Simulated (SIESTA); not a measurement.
# Short convergence ladders for ZnSe (R3m, 2 atoms in the cell)

```
ZnSe
1.0
    0.00000     2.82083     2.82083
    2.82083     0.00000     2.82083
    2.82083     2.82083     0.00000
Zn Se
1 1
Cartesian
  0.02887   0.02887   0.02887
  1.41041   1.41041   1.41041
```

Base method: LDA PW92, numerical atomic orbitals DZP, PseudoDojo LDA standard norm-conserving potentials (rewritten from UPF to PSML) (SIESTA).

Base settings: XC.functional = LDA; XC.authors = PW92; potentials = PseudoDojo LDA standard; PAO.BasisSize = DZP; PAO.EnergyShift = 0.005 Ry; MeshCutoff = 350 Ry; kgrid.MonkhorstPack = 3 3 3; OccupationFunction = FD; ElectronicTemperature = 10 meV; MaxSCFIterations = 150.

**The cutoff of the real-space grid**

The k-mesh stays at the base's, so the ladder's end is converged at best in this setting alone.

Only quantities that move along the ladder and can be compared are tabulated; the gap is left out on so coarse a mesh.

```tsv
MeshCutoff	free energy less the last step's (meV/atom)	largest difference of a force vector from the last step's (eV/Å)
140 Ry (150 Ry used)	1.02	0.076
210 Ry (234 Ry used)	0.01	0.002
245 Ry (267 Ry used)	0.03	0.002
315 Ry (338 Ry used)	-0.04	0.001
385 Ry (417 Ry used)	0.00	0.001
525 Ry (600 Ry used)	0.02	0.001
612 Ry (651 Ry used)	0.00	0.001
700 Ry (760 Ry used)	-0.02	0.002
840 Ry (938 Ry used)	0.00	0.000
```

Coarsest MeshCutoff that holds the forces within 0.02 eV/Å of the last step, with all finer ones: 210 Ry (234 Ry used); the step before is off by 0.076 eV/Å.

Coarsest MeshCutoff that holds the free energy within 0.5 meV/atom of the last step, with all finer ones: 210 Ry (234 Ry used); the step before is off by 1.0 meV/atom.

**The setting basis size**

Level: DFT, LDA PW92, numerical atomic orbitals TZDP, PseudoDojo LDA standard norm-conserving potentials (rewritten from UPF to PSML).

Moved along: PAO.BasisSize.

The second cell is the first with its lattice scaled by 0.98.

The mesh stays at the base's, so the ladder's end is converged at best in this setting alone.

The sets are ordered by size and need not be nested.

Only quantities that move along the ladder and can be compared are tabulated; the gap is left out on so coarse a mesh.

```csv
basis (functions),energy of the compressed cell less the first (meV/atom),pressure (GPa),largest difference of a force vector from the last step's (eV/Å)
SZ (19),17.43,-0.49,0.034
SZP (27),9.87,-1.31,0.080
DZ (29),38.08,2.29,0.035
DZP (37),12.53,-0.59,0.030
TZP (47),14.58,-0.44,0.042
TZDP (55),19.52,0.18,0.000
```

Coarsest basis (functions) that holds the energy of the compressed cell less the first within 1 meV/atom: not settled: the last two steps still differ by 4.9 meV/atom, over half the tolerance, so the ladder does not show it.

Coarsest basis (functions) that holds the forces within 0.02 eV/Å: not settled: the last two steps still differ by 0.042 eV/Å, over half the tolerance, so the ladder does not show it.

Coarsest basis (functions) that holds the pressure within 1 GPa: not settled: the last two steps still differ by 0.62 GPa, over half the tolerance, so the ladder does not show it.

On the base run: the starting cell has typed, rounded lattice constants, without a prior relaxation at this level. Its lattice was rescaled by up to half a per cent. One atom was moved a little off its zinc-blende site on purpose, which lowers the symmetry to R3m. Values carry the incompleteness of an atom-centred basis.

Left out of this page: 7 runs of the series outside the window shown, repeating another row's setting, or not comparable.
